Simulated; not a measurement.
An input (plane-wave PAW DFT at the LDA level (420 eV), scalar-relativistic without spin-orbit coupling):

Input:
```yaml
crystal:
  lattice:
    - [2.9750955138, 0, 0]
    - [-1.4875477569, 2.5765082936, 0]
    - [0, 0, 9.7347235556]
  atoms:
    - { symbol: Si, position: [0, 0, 0.5003637215] }
    - { symbol: Si, position: [0, 0, 0.0003637215] }
    - { symbol: Si, position: [0.3333333333, 0.6666666667, 0.2501964075] }
    - { symbol: Si, position: [0.6666666667, 0.3333333333, 0.7501964075] }
    - { symbol: C, position: [0, 0, 0.3128425932] }
    - { symbol: C, position: [0, 0, 0.8128425932] }
    - { symbol: C, position: [0.3333333333, 0.6666666667, 0.062227278] }
    - { symbol: C, position: [0.6666666667, 0.3333333333, 0.562227278] }
basis: { ecutwfc: 420, ecutrho_ratio: 4, xc_grid: 2, fft_grid_basis: typed }
kpoints: { mp_grid: { grid: [12, 12, 4] } }
hamiltonian:
  xc: lda
  dispersion: none
  pseudopotentials: { kind: paw }
scf: { occupations: { method: fermi_dirac, width: 0.05 } }
relax: { f_tol: 0.01, max_steps: 60, cell: { stress_tol: 0.02, p_target: 30 } }
output: { forces: true, stress: true }
checkpoint: { write: state.ck, write_every: 1000 }
```

Which symmetry and how many k-points will the program report, and about how many plane waves at Γ?

Space group P63mc (ITA 186) with 12 operations, k-points 57 of 576, and 1401 plane waves at Γ.

The relaxation reaches its target pressure of 30 GPa (compression positive), with a = 2.952 Å and c = 9.659 Å.

Load acts through the strain it causes; cell and atoms are relaxed under it. Whether these cells are dynamically stable was not tested. No other phases were tried under pressure. The cell was made from SiC (space group P6_3mc, No. 186) by this change: pressure 30 GPa.
